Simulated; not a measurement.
The parent structure is GaAs in the zinc blende structure (space group F-43m, No. 216; a = 5.659 Å). Axes: x, y, z lie along the cube axes.

Method: PBEsol, PAW, 420 eV (no SOC).

Strains are applied to the cell and any free atomic positions relax; under biaxial strain the out-of-plane vector relaxes too.

One change was made to it. Results:

```json
[
 {"quantity": "energy relative to the base (free energy F)", "base": "0 meV/atom", "after": "+6.0 meV/atom"},
 {"quantity": "pressure (mean of the normal stresses, compression positive)", "base": "0.00 GPa", "after": "-1.65 GPa"}
]
```

Question: Name the change that was made.
A. biaxial strain −1.67 %, plane normal [111], relaxed out of plane
B. biaxial strain +1.67 %, plane normal [111], relaxed out of plane
C. biaxial strain +2.50 %, plane normal [111], relaxed out of plane
D. biaxial strain −0.42 %, plane normal [111], relaxed out of plane

Answer: B, biaxial strain +1.67 %, plane normal [111], relaxed out of plane. For comparison, the pressure in the other runs: biaxial strain −1.67 %, plane normal [111], relaxed out of plane gives 1.91 GPa; biaxial strain +2.50 %, plane normal [111], relaxed out of plane gives -2.37 GPa; biaxial strain −0.42 %, plane normal [111], relaxed out of plane gives 0.46 GPa.

No phonon test of stability was made.
